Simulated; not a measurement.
Base system: Rh2Ge (space group Pnma, No. 62; a = 5.515 Å, b = 4.052 Å, c = 7.653 Å).

Computed with PBE, no SOC, earlier PAW set.

One change was made to it. Results:

The shortest interatomic distance shrinks by 0.231 bohr, from 4.716 bohr to 4.485 bohr; the band gap stays zero; the density goes up by 2.59 g/cm³, from 10.81 g/cm³ to 13.40 g/cm³.

Task: Which change produced these results?
A) pressure 75 GPa
B) pressure −2 GPa
C) pressure 3 GPa
D) pressure −1 GPa

Result: A, pressure 75 GPa. For comparison, the shortest interatomic distance in the other runs: pressure −2 GPa gives 4.725 bohr; pressure 3 GPa gives 4.703 bohr; pressure −1 GPa gives 4.720 bohr.

Load acts through the strain it causes; cell and atoms are relaxed under it. No phonon test of stability was made. No other phases were tried under pressure. All final runs are without spin polarisation. The zero or small gap of Rh2Ge can change with the level of theory.
